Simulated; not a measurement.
How far PBE-D3(BJ) and r2SCAN+rVV10 part for WSe2, isotropic strain +1.22 %

The reference is WSe$_{2}$ in the 2H-MoS2 type structure (space group P6_3/mmc, No. 194; a = 3.279 Å, c = 12.786 Å; layered, stacked along the Cartesian z axis).

(Cell as relaxed with PBE-D3(BJ).)

Levels (PAW): PBE-D3(BJ) (420 eV, without spin-orbit coupling); r2SCAN+rVV10 (500 eV, no spin-orbit coupling).

Each level relaxes its own structure.

```tsv
base	PBE-D3(BJ)	r2SCAN+rVV10
volume per atom	19.84 Å³	20.67 Å³
lattice parameter a	3.279 Å	3.300 Å
band gap	0.87 eV	1.12 eV
```

Perturbation: the cell is scaled by 1.0122 in all directions; the atoms relax in the strained cell.

| quantity | PBE-D3(BJ) | r2SCAN+rVV10 |
|---|---|---|
| smallest direct gap | 1.44 eV | ___ |
| valence-band top at Γ (three highest levels, from the VBM) | 0.00, -1.02, -1.05 eV | ___ |
| shift of the gap caused by the change | +0.06 eV | ___ |
| mean gap deformation potential ΔEg/Δln V | +1.8 eV | ___ |

Q: What does r2SCAN+rVV10 give?

A: 
- smallest direct gap, r2SCAN+rVV10: 1.48 eV
- valence-band top at Γ (three highest levels, from the VBM), r2SCAN+rVV10: 0.00, -0.93, -1.32 eV
- shift of the gap caused by the change, r2SCAN+rVV10: +0.04 eV
- mean gap deformation potential ΔEg/Δln V, r2SCAN+rVV10: +1.2 eV

PBE-D3(BJ)'s smallest direct gap lies 0.04 eV below r2SCAN+rVV10's; PBE-D3(BJ)'s shift of the gap caused by the change lies 0.02 eV above r2SCAN+rVV10's; PBE-D3(BJ)'s mean gap deformation potential ΔEg/Δln V lies 0.6 eV above r2SCAN+rVV10's. Neither level is exact; r2SCAN+rVV10 is the comparison here, not a measurement.

Spin-orbit coupling, missing from the scalar runs, can matter with W. No phonon test of stability was made.
